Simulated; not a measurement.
# CoAs3 (space group Im-3, No. 204; non-magnetic)

```cif
data_As24Co8
_chemical_formula_sum 'Co8 As24'
_space_group_name_H-M_alt 'Im-3'
_space_group_IT_number 204
_space_group_name_Hall '-I 2 2 3'
_cell_length_a 8.15060
_cell_length_b 8.15060
_cell_length_c 8.15060
_cell_angle_alpha 90.000
_cell_angle_beta 90.000
_cell_angle_gamma 90.000
loop_
_atom_site_label
_atom_site_type_symbol
_atom_site_symmetry_multiplicity
_atom_site_Wyckoff_symbol
_atom_site_fract_x
_atom_site_fract_y
_atom_site_fract_z
_atom_site_occupancy
Co1 Co 8 c 0.25000 0.25000 0.25000 1
As1 As 24 g 0.00000 0.15231 0.34089 1
```
(The calculation used a cell of 16 atoms; values per cell refer to that cell.)

All numbers come from PBEsol, no SOC. k-mesh 7×7×7 (Γ-centred); smearing 0.05 eV (Fermi–Dirac).

```yaml
volume_per_atom: 16.92 Å³
density: 6.96 g/cm³
band_gap: zero
total_energy: -4883.369 eV/atom (σ→0; compares only within this code and set-up)
```

Stability against distortions was not tested. Starting moments died away, wholly or in part, for the base; another magnetic solution may exist. All final runs are without spin polarisation. The zero or small gap of CoAs3 can change with the level of theory.
